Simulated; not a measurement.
# FeS2, pressure series

Base system: FeS2 (space group Pnnm, No. 58; a = 4.367 Å, b = 5.333 Å, c = 3.344 Å; non-magnetic).

Cell and atoms are relaxed at each pressure.

All numbers come from PBEsol/PAW, no spin-orbit coupling.

| variant | volume per atom | band gap | smallest direct gap |
|---|---|---|---|
| base | 12.98 Å³ | 0.92 eV | 1.23 eV |
| pressure −2 GPa | 13.14 Å³ | 0.89 eV | 1.20 eV |
| pressure −1 GPa | 13.06 Å³ | 0.90 eV | 1.22 eV |
| pressure 3 GPa | 12.77 Å³ | 0.95 eV | 1.26 eV |
| pressure 7 GPa | 12.51 Å³ | 1.00 eV | 1.30 eV |
| pressure 15 GPa | 12.07 Å³ | 1.08 eV | 1.37 eV |
| pressure 30 GPa | 11.42 Å³ | 1.10 eV | 1.39 eV |
| pressure 50 GPa | 10.77 Å³ | 1.06 eV | 1.40 eV |
| pressure 75 GPa | 10.16 Å³ | 0.99 eV | 1.39 eV |
| pressure 100 GPa | 9.68 Å³ | 0.90 eV | 1.37 eV |

Load acts through the strain it causes; cell and atoms are relaxed under it. Whether these cells are dynamically stable was not tested. No other phases were tried under pressure. Seeded moments were not kept for the base. The final runs are not spin-polarised.
